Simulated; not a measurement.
# By hand: formation energy of the neutral V_Ba in BaSnO3 (cubic perovskite, Pm-3m)

This concerns the formation energy of the neutral V_Ba in BaSnO3 (cubic perovskite, Pm-3m). Reaction: 8 BaSnO3 (cubic perovskite) → cell A + Ba (bcc).

A: a supercell of 40 sites of BaSnO3 (cubic perovskite, Pm-3m) with one empty Ba site amid 12 O; partly filled levels (a metallic host or states in the gap) with PBE; spin state with PBE: run without spin.

Setting: static, neutral cells (PAW) whose structures rest at the PBE level. The program runs with its PAW set soft_1. Other levels take these structures. The lattices are those relaxed with PBE, so at other levels the solids can be strained, which adds to the spread. Larger cells are relaxed from a start prepared with the learned potential CHGNet, on a coarser mesh till forces fall under 0.03 eV/Å, which some starts already meet. A dispersion term (D3(BJ), or D4 for r2SCAN) was computed beside these levels and is taken off wherever the name lacks it. Spin-orbit coupling is left out. Mesh and cell size may move defect energies by 0.1 eV or more. The value holds for the reservoirs listed; other chemical potentials shift it.

Total energies of the cells in eV, at zero smearing width. They compare only within one column; the weights balance every element.

| cell | atoms | weight | PBE | PBEsol |
|---|---|---|---|---|
| A: BaSnO3:V_Ba | 39 | +1 | -103479.66492 | -102119.41450 |
| Ba (bcc) | 1 | +1 | -5949.69929 | -5862.74457 |
| BaSnO3 (cubic perovskite) | 40 | −1 | -109437.92544 | -107991.32048 |

PBE: (-103479.66492) + (-5949.69929) − (-109437.92544) = 8.561 eV.

PBEsol: (-102119.41450) + (-5862.74457) − (-107991.32048) = 9.161 eV.
